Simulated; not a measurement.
A stack in vacuum: Sc-slab (1×1) on WS2 (1×1), started at antiparallel, shifted by (2/3,1/3) (WS2 trigonal-prismatic (1H); facing atoms over hollows or bridges; layers strained to one cell); the local minimum reached from a spacing of 2.9 Å, and another start can end elsewhere.

Method: PBE+D3(BJ) (plane waves to 420 eV, PAW). Spin–orbit coupling is left out; with elements this heavy it can move edges by tenths of an eV. Its k-point mesh 15×15×1, Fermi–Dirac width 0.05 eV. A dipole correction is on.

Predict its spacing, binding and band alignment.

The gap between facing atomic planes is 1.80 Å and the step of the vacuum level across the stack (top less bottom) comes out as -0.56 eV. The in-plane strain of Sc-slab against the same thin slab relaxed alone is -2.4 %, the interaction energy of the frozen layers is -176.6 meV/Å² and the interaction energy without the D3 term at this geometry is -109.8 meV/Å². The work functions of the lower and upper faces is 4.26 and 3.69 eV, the estimate of the barrier from a rigid shift of the sheet's edges is withheld, since binding this strong or this close can mix the sheet's bands with the metal's and the work function of the free Sc-slab face comes out as 3.75 eV. The electron barrier by the Schottky–Mott rule, from the layers frozen as in the stack comes out as -0.08 eV.
